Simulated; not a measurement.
Rock-salt LuN was calculated with revPBE (plane waves, PAW).

Settings: plane-wave cutoff 520 eV, scalar-relativistic PAW data made under PBE.

Computed at the level's own relaxed cell.

Problem. Give the computed equilibrium volume per atom and equilibrium lattice constant a.

Solution. 
- equilibrium volume per atom: 13.75 Å³/atom
- equilibrium lattice constant a: 4.791 Å

Spin–orbit coupling is not included.

The program is a code for electronic structure.
